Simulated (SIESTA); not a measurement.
## Sensitivity of a calculation on InN (P6_3mc, 12 atoms in the cell) to its settings

```
CELL_PARAMETERS angstrom
      3.48034     0.00000     0.00000
     -1.74017     3.01407     0.00000
      0.00000     0.00000    17.07790
ATOMIC_POSITIONS crystal
  In 0.00000 0.00000 0.00000
  In 0.00000 0.00000 0.50000
  In 0.66667 0.33333 0.83325
  In 0.33333 0.66667 0.33325
  In 0.66667 0.33333 0.16650
  In 0.33333 0.66667 0.66650
  N  0.00000 0.00000 0.87460
  N  0.00000 0.00000 0.37460
  N  0.66667 0.33333 0.70785
  N  0.33333 0.66667 0.20785
  N  0.66667 0.33333 0.04150
  N  0.33333 0.66667 0.54150
```

Base run A: GGA PBE, numerical atomic orbitals DZP, PseudoDojo PBE standard norm-conserving potentials (rewritten from UPF to PSML) (SIESTA), self-consistent single point.

Its settings: XC.functional = GGA; XC.authors = PBE; potentials = PseudoDojo PBE standard; PAO.BasisSize = DZP; PAO.EnergyShift = 0.005 Ry; MeshCutoff = 300 Ry; kgrid.MonkhorstPack = 7 7 2; OccupationFunction = FD; ElectronicTemperature = 0.1 eV; MaxSCFIterations = 150; SCF.Mixer.Method = Broyden; SCF.Mixer.Weight = 0.2; SCF.Mixer.History = 8; SCF.DM.Tolerance = 1.0E-05.

The starting cell was generated: these elements placed on a structure prototype, without a prior relaxation; it need not be a known phase or ordering of this composition. Its lattice was rescaled by a random factor within 2.5 % of one. Values carry the incompleteness of an atom-centred basis. In the base run, with a pressure of about 14 GPa the cell is away from its equilibrium volume at this level. The run gives no clean gap (levels at the Fermi energy touch, overlap or are partly filled at this smearing), which alone does not show that the compound is a metal.

ΔF is the free energy per atom less that of run A. The dash of run E stands for another energy zero (another functional). Run F shares the energy zero of run A, and its energy is given per cell below the table. Absolute energies have different zeros for different potentials, functionals, Hubbard and dispersion terms and are not compared across them.

Runs:
- B: kgrid.MonkhorstPack: 7 7 2 → 7 7 2 shifted by 0.0 0.0 0.5
- C: SCF.DM.Tolerance: 1.0E-05 → default; SCF.DM.Converge: default → false; SCF.H.Converge: default → false; SCF.FreeE.Converge: default → true; SCF.FreeE.Tolerance: default → 1.0E-01 eV
- D: kgrid.MonkhorstPack: 7 7 2 → 2 2 1
- E: XC.functional: GGA → VDW; XC.authors: PBE → KBM [VDW KBM]
- F: PAO.BasisSize: DZP → SZ
- G: MaxSCFIterations: 150 → 300; SCF.Mixer.Weight: 0.2 → 0.1; SCF.Mix: default → Hamiltonian
- H: PAO.BasisType: default → splitgauss

```
run  ΔF (meV/atom)  pressure (GPa)  largest force (eV/Å)  k-points  basis size
---  -------------  --------------  --------------------  --------  ----------
A             0.00           13.62                 0.111        53         186
B             0.07           13.61                 0.110        49         186
C             0.22           13.35                 0.114        53         186
D            331.6           15.94                 0.393         4         186
E                –           13.22                 0.107        53         186
F                –           18.43                 0.146        53          78
G             0.00           13.62                 0.111        53         186
H             59.9           14.15                 0.113        53         186
```

Run B against A: The free energy is nearly the same (within 1 meV/atom), the pressure moves little (13.62 to 13.61 GPa), the largest force hardly changes (0.111 to 0.110 eV/Å) and the levels on the mesh are 0.44 eV apart, where there was no clean gap. This is no gap of the crystal: the shifted mesh leaves out Γ, which the mesh of run A contains and where InN has its band edges.

Run F against A: The free energy of the 12-atom cell rises from -12537.167 to -12532.559 eV, the pressure goes from 13.62 to 18.43 GPa and the largest force goes from 0.111 to 0.146 eV/Å.

Run H against A: The free energy rises by 59.9 meV/atom, the pressure goes from 13.62 to 14.15 GPa and the largest force moves little (0.111 to 0.113 eV/Å).
